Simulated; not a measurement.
CaO under load (space group Fm-3m), the program with r2SCAN, rigid bands. Condition of this run: hydrostatic pressure of 13.2 GPa (compression positive) (the target of the relaxation). Band gap 4.14 eV, N_c = 3.56e19 cm⁻³ and N_v = 1.49e20 cm⁻³ at 300 K, conductivity masses of 0.533 mₑ (electrons) and 1.24 mₑ (holes). Take k_BT = 0.02585 eV.

### Question
Find the intrinsic carrier density and the intrinsic Fermi level.

### Answer
n_i = √(N_c N_v) exp(−E_g/2k_BT) = 7.28e19 × exp(−80.07) = 1.2e-15 cm⁻³. The level lies (k_BT/2) ln(N_v/N_c) = 19 meV from mid-gap (positive towards the conduction band). Each 0.1 eV added to the gap lowers n_i by a factor of 6.9.

### Question
What thermal injection velocity √(2k_BT/πm) limits a ballistic channel?

### Answer
7.37e6 cm/s for electrons and 4.83e6 cm/s for holes, a ratio of √(m_h/m_e) = 1.53, for dilute carriers.

### Question
A film of it is 8 nm thick. Estimate the confinement energies in an infinite well.

### Answer
ħ²π²/(2m t²) = 0.376 eV·nm²/(m/mₑ × t²) gives 11.0 meV for electrons and 4.74 meV for holes, so the gap would widen to about 4.16 eV. Finite barriers and nonparabolic bands lower this, and with several valleys or bands the heaviest mass along the normal sets the lowest level, not this average.

Rigid bands with the computed gap; masses take one relaxation time for all states. Spin-orbit coupling is left out; where it splits the top of the valence band, N_v and the p-type Seebeck coefficient come out somewhat high without it. Geometry: cell and atoms relaxed with PBEsol.
